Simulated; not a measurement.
Start from Si in the diamond structure (space group Fd-3m, No. 227; a = 5.444 Å). Axes: x, y, z lie along the cube axes.

Method: r2SCAN, no spin-orbit coupling.

Free-standing slabs (2 atom(s) a layer) normal to [110] with 15 Å of vacuum; in-plane cell held at bulk. The atoms were relaxed from their bulk positions without spin polarisation; the faces are unreconstructed (1×1), and the two atoms of each face stay at equal height.

One change was made to it. Results:

| quantity | base | after |
|---|---|---|
| excess energy per area of both faces (slab less bulk energy over the cell's area: twice a surface energy) (uncertain by up to 0.05 J/m²) | – | 3.52 J/m² |
| band gap | 0.78 eV | zero |
| shortest interatomic distance | 2.357 Å | 2.297 Å |

Task: Which change produced these results?
A) 4 layers
B) 3 layers
C) 2 layers
D) 5 layers

Result: B, 3 layers. For comparison, the shortest interatomic distance in the other runs: 4 layers gives 2.266 Å; 5 layers gives 2.273 Å; 2 layers gives 2.232 Å.

Slab and bulk use different k-meshes, which limits the precision of the excess energy. Whether these cells are dynamically stable was not tested. The zero gap belongs to these unbuckled faces, whose dangling bonds put states inside the bulk gap; buckling or reconstruction, which were not tried, can lower the energy and open a gap.
